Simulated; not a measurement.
```
CELL_PARAMETERS angstrom
      3.59979     3.59846     0.06578
     -3.58373     3.58240    -0.07242
      0.20198    -0.00979    10.54095
ATOMIC_POSITIONS crystal
  Hf 0.46762 0.01394 0.26486
  Hf 0.50787 0.98919 0.74989
  Hf 0.97133 0.48841 0.23637
  Ti 0.00195 0.46230 0.75145
  Hf 0.98704 0.99577 0.98422
  Hf 0.96317 0.03542 0.48728
  Hf 0.48209 0.47629 0.01092
  Hf 0.45622 0.50435 0.51743
  O  0.31613 0.69043 0.17434
  O  0.25630 0.68743 0.67859
  O  0.72530 0.21403 0.14210
  O  0.74912 0.29093 0.64712
  O  0.27528 0.79752 0.42327
  O  0.33526 0.79978 0.92198
  O  0.71772 0.29825 0.39381
  O  0.72737 0.23655 0.89070
  O  0.22679 0.21315 0.10817
  O  0.24656 0.20286 0.61021
  O  0.82540 0.67774 0.06965
  O  0.70679 0.80105 0.58165
  O  0.21602 0.28381 0.36033
  O  0.22914 0.27220 0.85667
  O  0.79960 0.81337 0.32352
  O  0.82524 0.75751 0.82116
```

Calculation: PBE (plane waves to 420 eV, PAW). Spin–orbit coupling is left out; the runs are not spin-polarised; PBE gaps are too small against experiment. Its k-point mesh 5×5×2, Fermi–Dirac width 0.01 eV.

Give the composition and order of this alloy cell, and its volume, bond lengths and gap.

A 24-atom cell of (Hf,Ti)O2 started in the tetragonal zirconia type structure, site fractions Hf 0.875, Ti 0.125, short-range order -0.14 among the nearest mixed sites of the first mixed sublattice (0 is random, a negative value favours unlike neighbours), space group P1 at the end, its cell slightly sheared from the tetragonal shape.
- volume per atom = 11.32 Å³
- Hf–O bonds (within 1.22 times the sum of covalent radii) = 2.180 Å on average, from 2.025 to 2.356 (50)
- O–Ti bonds (within 1.22 times the sum of covalent radii) = 2.032 Å on average, from 1.869 to 2.325 (6)
- check of the structure type = not passed: over a tenth of the atoms count other neighbours than the ideal type within 1.2 times their shortest bond (scaled by covalent radii), so no mixing enthalpy is given
- PBE gap over the mesh and listed points off it = 3.10 eV
